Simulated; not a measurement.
Take Hf in the hcp (Mg type) structure (space group P6_3/mmc, No. 194) as the base.

Hf has the hexagonal space group P6₃/mmc (No. 194), the hcp (Mg type) structure, Pearson symbol hP2. Conventional cell: a = b = 3.198 Å, c = 5.047 Å, α = β = 90.00°, γ = 120.00°. Hf on 2d has 12 Hf at 3.127–3.198 Å (anticuboctahedral). (Neighbours: up to the widest gap in distance over summed covalent radii, below 1.35, at either atom.)

The other end (x = 1) is Ti in the hcp (Mg type) structure (space group P6_3/mmc, No. 194): 17.30 Å³/atom, gap zero.

Method: DFT with r2SCAN, PAW potentials and a 500 eV plane-wave cutoff, no spin-orbit coupling.

Before the change:

| Property | Result |
|---|---|
| Volume per atom | 22.35 Å³ |

It is then changed as follows: a fraction x = 0.5 of the Hf sites is given to Ti, ordered in a cell of 8 atoms (starting symmetry P2_1/c) and fully relaxed.

Starting cell:

```yaml
crystal:
  lattice:
    - [0.00000, -5.32215, 0.00000]
    - [-3.07274, 0.00000, 4.84979]
    - [-3.07274, 0.00000, -4.84979]
  atoms:
    - { symbol: Hf, position: [0.66667, 0.37500, 0.62500] }
    - { symbol: Ti, position: [0.66667, 0.87500, 0.12500] }
    - { symbol: Ti, position: [0.16667, 0.12500, 0.37500] }
    - { symbol: Hf, position: [0.16667, 0.62500, 0.87500] }
    - { symbol: Hf, position: [0.83333, 0.87500, 0.62500] }
    - { symbol: Ti, position: [0.83333, 0.37500, 0.12500] }
    - { symbol: Ti, position: [0.33333, 0.62500, 0.37500] }
    - { symbol: Hf, position: [0.33333, 0.12500, 0.87500] }
```

How does this affect the mixing energy?

The mixing energy comes out as +0.04 eV/atom (to 0.01 eV only: unlike meshes or grids).

Predict the new volume per atom.

The volume per atom falls by 2.46 Å³ to 19.89 Å³.

Each cell is one ordered arrangement of few atoms, which overstates ordering effects compared with a random alloy. No phonon test of stability was made. The final runs are not spin-polarised.
